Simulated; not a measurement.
Take BP in the zinc blende structure (space group F-43m, No. 216; a = 4.520 Å) as the base. Axes: x, y, z lie along the cube axes.

Calculations: PBEsol (PAW; 420 eV plane waves; no spin-orbit coupling).

For the base:

```
Quantity                             Value
---------------------  -------------------
Valence-band top at Γ  0.00, 0.00, 0.00 eV
Pressure                         -0.1 kbar
```

Perturbation: uniaxial strain ε_zz = −5.10 %, all other strain components held at zero, atoms relaxed at fixed cell.

Q: What happens to the hole mass?

A: The hole mass amounts to 0.39 mₑ along z, 0.22 mₑ across (at Γ).

Q: Estimate the effect on the valence-band top at Γ.

A: The valence-band top at Γ (three highest levels, from the VBM) changes from 0.00, 0.00, 0.00 eV to 0.00, -0.50, -0.50 eV.

Q: What happens to the pressure?

A: The pressure (mean of the normal stresses, compression positive) rises by 97.0 kbar to 96.9 kbar.

The levels and masses belong to the bands next to the band gap. Effective masses come from finite differences of ±0.01 Å⁻¹. No phonon test of stability was made.
